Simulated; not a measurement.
**YN, response to strain**

The parent structure is YN in the rock salt structure (space group Fm-3m, No. 225; a = 4.8957 Å).

Strains are applied to the cell and any free atomic positions relax.

Calculations: r2SCAN/PAW, spin-orbit coupling left out.

Candidates:
(a) isotropic strain +3.00 %
(b) isotropic strain +2.50 %
(c) isotropic strain +0.50 %
(d) isotropic strain +1.50 %
(e) isotropic strain +1.00 %

Notes on the quantities. energy relative to the base: free energy F.

Q: Order them by energy relative to the base, highest first.

A: (a) isotropic strain +3.00 % (+57 meV/atom), (b) isotropic strain +2.50 % (+40 meV/atom), (d) isotropic strain +1.50 % (+15 meV/atom), (e) isotropic strain +1.00 % (+6.8 meV/atom), (c) isotropic strain +0.50 % (+1.7 meV/atom)

No phonon test of stability was made.
